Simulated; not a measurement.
Consider a (110) superlattice of 7 layers of Ge and 7 of MgSe (both in the zinc blende type), in-plane lattice that of Ge; the cell holds Ge14Mg7Se7 (MgSe held in this type, which need not be the stable form); the substrate's cell, relaxed on its own mesh, departs from cubic by 0.3 %.

Calculation: PBE (plane waves to 420 eV, PAW). Spin–orbit coupling is left out; PBE gaps are too small against experiment. Its k-point mesh 8×6×1, Fermi–Dirac width 0.01 eV.

### Question
Predict its period and gap.

### Answer
| Property | Result |
|---|---|
| period | 29.82 Å |
| in-plane lattice vector | 4.078 Å |
| strain of bulk MgSe held on this lattice, in plane and along the normal | -3.81 and -4.08 %, then +3.93 % |
| PBE gap of the superlattice over the mesh and listed points off it | 0.17 eV |
